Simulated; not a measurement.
Starting geometry of a relaxation of a model of amorphous Ta16O46H2 on rock-salt TaN (001), as a machine-learned potential (CHGNet) left it. It is a model cell: composition and starting density were chosen by hand.

```xyz
128
Lattice="8.8344 0.0000 0.0000 0.0000 8.8344 0.0000 0.0000 0.0000 19.6561" Properties=species:S:1:pos:R:3 pbc="T T T"
N      2.2818     2.0670     0.4964
N      0.0141     8.6157     0.3563
N      2.1020     6.5002     0.4210
N      0.0338     4.2859     0.4194
N      6.7014     2.0956     0.4241
N      4.4205     8.7413     0.5106
N      6.6548     6.4939     0.4305
N      4.4744     4.2743     0.4793
N      2.3210     8.7349     2.5693
N      0.0059     2.2134     2.5849
N      2.2886     4.3035     2.4034
N      8.7784     6.5737     2.3022
N      6.7319     8.7666     2.4371
N      4.4309     2.2119     2.4562
N      6.7500     4.3503     2.4229
N      4.3681     6.6445     2.6460
N      2.3418     2.3755     4.8298
N      0.0709     8.7649     4.6472
N      2.3352     6.7610     4.6570
N      8.8340     4.3759     5.0024
N      6.7930     2.3343     4.9093
N      4.5260     0.0860     4.9293
N      6.7751     6.7275     4.8234
N      4.3934     4.4724     4.7432
N      2.4447     0.2037     6.7734
N      8.8235     2.3866     7.1403
N      2.2285     4.5424     6.8166
N      0.1639     6.7438     6.7874
N      6.7825     0.1077     6.8772
N      4.4600     2.3789     6.9056
N      6.7488     4.5262     6.9260
N      4.6408     6.8812     6.9319
Ta     0.0476     1.9796     0.3903
Ta     2.2699     8.7748     0.5299
Ta     0.0399     6.5338     0.0574
Ta     2.1406     4.2308     0.2409
Ta     4.5443     2.1089     0.3200
Ta     6.5885     8.6506     0.2785
Ta     4.3991     6.5181     0.5578
Ta     6.6736     4.2614     0.2268
Ta     0.0905     8.8300     2.5077
Ta     2.1978     2.1271     2.6166
Ta     0.0850     4.4021     2.6806
Ta     2.1414     6.4962     2.5127
Ta     4.5645     0.0257     2.6905
Ta     6.6516     2.1649     2.6624
Ta     4.5476     4.4377     2.5608
Ta     6.6052     6.5585     2.5786
Ta     0.1267     2.2155     4.8371
Ta     2.2844     0.1625     4.7458
Ta     0.0940     6.5216     4.5410
Ta     2.1601     4.5150     4.6401
Ta     4.5937     2.2792     4.6472
Ta     6.7034     0.1314     4.6565
Ta     4.5806     6.6728     4.8205
Ta     6.6434     4.5202     4.7014
Ta     0.1330     0.1275     6.7210
Ta     2.3326     2.3771     7.0223
Ta     0.0622     4.6746     7.2282
Ta     2.3424     6.7104     6.6926
Ta     4.6672     0.2447     7.0336
Ta     6.5850     2.3274     7.0300
Ta     4.5480     4.5725     6.8449
Ta     6.8888     6.7011     7.0192
Ta     1.6916     8.0493    10.0338
Ta     6.4607     2.4081    14.3974
Ta     5.7602     0.0581    16.2732
Ta     0.3403     4.9531    11.3824
Ta     3.6603     2.9181    16.6946
Ta     7.4700     5.2558    16.4925
Ta     0.0683     2.1483     9.3652
Ta     6.7904     7.2143    13.1393
Ta     3.6495     5.8384    12.4310
Ta     3.2037     2.6782    11.9400
Ta     4.6680     6.6680     9.4849
Ta     5.8403     1.1115    10.7259
Ta     3.9328     6.4047    16.4657
Ta     1.0075     7.2752    14.6581
Ta     0.0290     1.3320    12.4457
Ta     0.2843     1.9011    16.2384
O      4.8185     1.8266    15.2986
O      1.9588     2.4665     8.9283
O      7.0965     1.6462    16.2116
O      7.5996     5.7353    12.1432
O      4.0368     3.9428    13.0498
O      6.6181     4.1686    14.8818
O      3.2970     7.3417    10.9949
O      4.5558     2.7322    10.3099
O      2.7528     7.1897     8.6592
O      4.3189     1.1549    12.0627
O      1.5466     0.9000    10.9714
O      2.1391     2.2776    15.8380
O      6.7532     2.0144    12.4893
O      5.1013     6.4406    13.5951
O      6.4683     8.7302    14.4676
O      8.0972     6.4465    14.8113
O      5.0455     5.6641    11.0754
O      0.0022     3.0437    11.2652
O      4.9771     0.0068     9.3331
O      0.3151     1.7243    18.0829
O      0.7325     0.0258    15.6224
O      6.4825     4.4252    17.8984
O      5.9191     6.7475    16.2768
O      6.5110     8.6341    18.0071
O      2.6455     3.8412    18.0534
O      8.7431     8.3123    13.0170
O      6.1705     8.2017    11.6918
O      0.5127     0.1532     8.7220
O      1.7940     2.0921    13.0265
O      4.1626     4.5582    15.9054
O      0.5431     6.6661    10.4568
O      8.4622     6.2804    17.7880
O      2.4399     7.0603    13.3666
O      8.8219     4.2825     9.2169
O      2.3704     4.6128    11.2511
O      3.9305     8.3532    16.1474
O      2.0334     6.3602    15.9569
O      4.0178     6.4020    18.2624
O      4.6082     1.8130    17.9434
O      6.8371     2.2071     9.0650
O      8.4638     2.1324    14.2245
O      4.3027     4.9097     8.7713
O      0.9513     4.9251    13.3173
O      7.9152     0.8275    10.6930
O      8.7784     3.8767    16.3203
O      6.5025     6.7101     8.9605
H      0.3290     4.4667    13.9203
H      4.6246     3.5176     9.6954
```

Computed with PBE, scalar-relativistic without spin-orbit coupling (plane waves to 420 eV, PAW). Sampling: a 2×2×1 Γ-centred mesh; Fermi-Dirac width 0.1 eV; no spin polarisation. The cell may change along c alone.

Bonds are counted up to N-N 1.70 Å, N-Ta 2.54 Å, N-O 1.64 Å, N-H 1.22 Å, Ta-Ta 3.12 Å, Ta-O 2.50 Å, Ta-H 2.21 Å, O-O 1.58 Å, O-H 1.16 Å, H-H 0.90 Å. Two cations that share two anions don't count as bonded, nor two that share one unless they lie closer than Ta-Ta 3.04 Å.

### Question
What does the relaxation do?

### Answer
The energy falls by 36 meV/atom in 47 steps, and the largest force component goes from 1.54 to 0.021 eV/Å. Self-consistency was reached. The volume changes by +1.5 %, to 1556.8 Å³ (the energy change holds a step of up to some meV/atom where a fresh plane-wave basis is taken at the new cell). Stress components of up to 4.1 GPa stay. Mean coordination at one set of cut-offs (metal atoms count anions alone where O, N, F or Cl are present; crystal and film together): N 5.53 to 5.53, Ta 5.92 to 5.88, O 2.37 to 2.33, H 1.00 to 1.00.

### Question
How do the atoms move (Å, apart from the cell's own change and a common shift)?

### Answer

```
atom     dx     dy     dz
----  -----  -----  -----
H127   0.25   0.05   0.60
Ta67  -0.06   0.57   0.24
Ta68   0.01   0.08   0.56
O114  -0.13  -0.13  -0.40
Ta59  -0.04  -0.25  -0.35
O84    0.01   0.13   0.39
Ta72  -0.02   0.29   0.27
O123   0.04  -0.03   0.38
O81    0.06   0.36   0.03
N32   -0.15  -0.26  -0.20
O96    0.16   0.26   0.19
N28   -0.13  -0.16   0.29
O125   0.20   0.22  -0.18
N22   -0.18  -0.22  -0.20
O83    0.09   0.33   0.01
N21   -0.04  -0.17  -0.28
O91   -0.12  -0.26   0.17
O117   0.15   0.29   0.01
N30   -0.12  -0.18   0.24
O111   0.02  -0.13   0.29
Ta61  -0.13  -0.14  -0.26
N20   -0.09  -0.11  -0.28
Ta46  -0.04  -0.12  -0.29
Ta58  -0.14  -0.26  -0.11
N5     0.08   0.00  -0.30
O95   -0.06   0.15   0.26
Ta63  -0.08  -0.29   0.04
O82   -0.14  -0.25  -0.06
Ta77   0.22   0.19  -0.05
Ta53  -0.07  -0.17   0.23
O124  -0.06   0.28   0.01
Ta55  -0.03  -0.18  -0.22
O115   0.06   0.08   0.27
O101   0.13   0.25   0.01
O98    0.02   0.27  -0.09
O107   0.10   0.18   0.19
N26   -0.07  -0.25  -0.10
Ta60  -0.22  -0.14   0.08
N2     0.03   0.03  -0.27
N25   -0.16  -0.22  -0.03
Ta51   0.00  -0.03   0.27
O106  -0.06   0.22   0.14
O108  -0.15  -0.20   0.08
Ta66   0.06   0.26  -0.01
O85    0.23   0.11   0.07
Ta78   0.11   0.22   0.08
Ta69  -0.04   0.26   0.02
O86    0.14   0.21  -0.01
Ta74   0.15   0.17   0.11
Ta70   0.15   0.17   0.09
Ta57  -0.11  -0.20   0.08
Ta80   0.08   0.22  -0.03
O94   -0.05   0.21   0.09
O109  -0.02   0.18  -0.15
O102   0.23   0.00   0.04
O120  -0.11  -0.12  -0.17
O100   0.07   0.21  -0.08
Ta62  -0.08  -0.16  -0.15
Ta50  -0.16  -0.08  -0.14
O103   0.15  -0.17   0.01
O92    0.10   0.19  -0.08
O116   0.16   0.16   0.00
Ta71  -0.13   0.16  -0.09
Ta64  -0.12  -0.15  -0.10
O112   0.16   0.06   0.12
O126  -0.11  -0.09  -0.15
N31   -0.12  -0.15  -0.08
Ta56  -0.12  -0.15  -0.07
N29   -0.11  -0.17   0.00
N24   -0.10  -0.17   0.04
O110  -0.05   0.18  -0.06
O93    0.03   0.19   0.04
Ta65  -0.16  -0.10   0.05
Ta54  -0.11  -0.15   0.02
O118   0.14   0.10  -0.08
Ta41   0.04  -0.07  -0.16
Ta73   0.07   0.16   0.00
N18   -0.11  -0.10  -0.09
N14   -0.05  -0.03   0.16
N9     0.07  -0.15  -0.06
N12    0.02  -0.02   0.17
N11    0.09  -0.14  -0.01
Ta43   0.09  -0.03  -0.14
Ta49  -0.01  -0.16  -0.04
Ta38   0.11   0.12   0.02
Ta42  -0.04  -0.16  -0.01
Ta39   0.11  -0.08  -0.09
N23   -0.03  -0.14  -0.07
N13    0.06  -0.13   0.05
O89   -0.08  -0.12   0.03
Ta45   0.05  -0.01  -0.14
N27   -0.02  -0.13  -0.04
O119   0.03   0.10  -0.09
Ta36   0.07   0.09   0.08
Ta44   0.01  -0.12   0.05
Ta79  -0.02   0.13  -0.02
O99    0.00  -0.06   0.12
Ta34  -0.09  -0.09  -0.02
O105  -0.01   0.12   0.05
O113  -0.09   0.05  -0.08
O97    0.06   0.11   0.01
Ta48  -0.05  -0.11  -0.01
N3     0.10  -0.03  -0.07
Ta52  -0.04  -0.07  -0.09
Ta37   0.09  -0.03   0.08
O121   0.04   0.11  -0.01
N17    0.01  -0.09  -0.07
N16   -0.03   0.00  -0.11
Ta35  -0.01   0.01   0.11
N8     0.07  -0.01  -0.08
O122  -0.02  -0.10   0.01
N19    0.01  -0.09   0.05
O90    0.04   0.10   0.00
Ta75  -0.06  -0.08  -0.02
O88    0.00   0.08   0.06
N6     0.04  -0.05  -0.08
N15    0.03  -0.09  -0.03
Ta33   0.03  -0.04  -0.08
O104  -0.02   0.09  -0.02
N4     0.05  -0.03  -0.06
N1     0.04  -0.06  -0.04
H128  -0.07   0.04  -0.01
Ta76  -0.04   0.02  -0.06
Ta47   0.02  -0.06   0.03
N10   -0.03  -0.05  -0.03
Ta40   0.02  -0.04  -0.03
N7     0.02   0.00  -0.04
O87   -0.01  -0.02  -0.03
```
